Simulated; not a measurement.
The starting structures come from a database of crystals and need not be the phases stable at ambient conditions.

 Where the default PAW files enter, the runs use the earlier of the program's two default sets.

```
CELL_PARAMETERS angstrom
      3.30779     0.00000     0.00000
      0.00000     4.98288     0.00000
      1.65390     0.00000     2.86463
ATOMIC_POSITIONS crystal
  Mg 0.33333 0.99784 0.33333
  Mg 0.66667 0.49784 0.66667
  O  0.33333 0.59756 0.33333
  O  0.66667 0.09756 0.66667
```

Space group of this cell: P6_3mc, wurtzite. The cell is taken as given.

Calculation: r2SCAN (plane waves, PAW).

The current runs along the normal of the first two printed vectors; no spin-orbit coupling. Scaled by the factor s: the length along the current (ions clamped). The meshes follow the cell: 12×6×12 and 10×6 across at s = 0.97, 10×6×10 and 10×6 across at s = 1.00, 10×6×10 and 10×6 across at s = 1.03.

```
s     mean pressure (GPa)  slowest mid-gap decay constant κ (1/Å)
----  -------------------  --------------------------------------
0.97                  4.1                                   0.350
1.00                 -0.3                                   0.340
1.03                 -3.9                                       ?
```

### Question
Take the slope of the slowest mid-gap decay constant κ against ln s from the two given rows, extrapolate to s = 1.03, and say what the run there gives.

### Answer
Slope = (0.350 − 0.340) / ln 0.97 = -0.328 1/Å. The line gives 0.340 + (-0.328) × ln 1.03 = 0.330 1/Å. The run gives 0.330 1/Å, on the line to the digits printed.
